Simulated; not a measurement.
Consider TaC in the rock salt structure (space group Fm-3m, No. 225; relaxed with 0.1 eV smearing).

```
TaC
1.0
    0.00000     2.23115     2.23115
    2.23115     0.00000     2.23115
    2.23115     2.23115     0.00000
C Ta
1 1
Direct
  0.00000   0.00000   0.00000
  0.50000   0.50000   0.50000
```

Cartesian axes are those of the cell as printed.

Computed with Kohn–Sham DFT with the r2SCAN functional, run with PAW and 500 eV plane waves, spin-orbit coupling left out.

The change: the symmetric strain tensor [0.0062 -0.0150 0.0101; -0.0150 -0.0214 -0.0092; 0.0101 -0.0092 -0.0002], atoms relaxed at fixed cell.

**Question.** How does this affect the energy relative to the base and stress?

**Answer.** The energy increases by 24 meV/atom; the stress (xx, yy, zz, yz, xz, xy; compression positive) is (-1.2, 17.3, 2.4, 3.7, -3.8, 6.0) GPa.

Stability against distortions was not tested. All final runs are without spin polarisation. An odd electron count without spin: TaC.
